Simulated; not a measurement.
Defect: Al-vacancy pair (Al on one host Zr site, one Zr site vacant) in rock-salt ZrN, neutral cell. The step: the Al atom itself jumps into the vacancy (Al-vacancy distance between ideal sites 3.25 Å throughout); the atom moves 2.74 Å along (0.00, 0.42, 0.42) of the unit cell; the moving atom starts with neighbours 2 N at 2.01, 2 N at 2.15, 2 N at 2.42 Å and ends with 2 N at 2.01, 2 N at 2.15, 2 N at 2.42 Å. DFT values are from the program (plane-wave PAW, 420 eV unless said) in a cell of 64 host sites, spin-restricted, static, with no finite-size correction. Forms of the defect that were not tried may lie lower. For the PBE band: the saddle point's order was not checked, and it lies on a symmetry element of the cell, where a band can be held. The 2×2×2 mesh is not converged for this metallic cell (PBE gives 1.21 eV on it and 1.44 eV on the 3×3×3 mesh), so the r2SCAN barrier is a value for that coarse mesh, not a converged one.

| Level | Forward barrier (eV) | Cost of the band or of the saddle's single point |
|---|---|---|
| CHGNet universal potential (has no charge state), its own band | 0.82 | - |
| PBE, a 2×2×2 k-point mesh shifted by half a step, band relaxed | 1.21 | around 40 core-minutes (rough) |
| PBE, a 3×3×3 k-point mesh shifted by half a step, same geometries | 1.44 | about 4 core-minutes (a rough figure) |
| r2SCAN at 500 eV, a 2×2×2 k-point mesh shifted by half a step, same geometries | [?] | roughly 2.7 core-minutes |

Task: Fill in the missing entries.

Result: 
- r2SCAN at 500 eV, a 2×2×2 k-point mesh shifted by half a step, same geometries, Forward barrier (eV): 1.08

The program is a quantum-chemistry and plane-wave code.
